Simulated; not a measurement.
Si (diamond structure), cut as (111) film, 6 layers, monohydride; geometry relaxed with PBE. The relaxation kept the symmetry of its start, so a lower minimum of less symmetry isn't excluded. The in-plane lattice is held at the bulk value. With PBE the gap on the k-mesh of the run is 1.14 eV. k-points: Γ-centred 8×8×1 mesh; occupations: Fermi-Dirac, 0.020 eV; spin polarisation not allowed. Spin-orbit coupling is left out.

Q: What gap does HSE06 give on the same geometry and mesh?

A: 1.74 eV, wider by 0.60 eV.
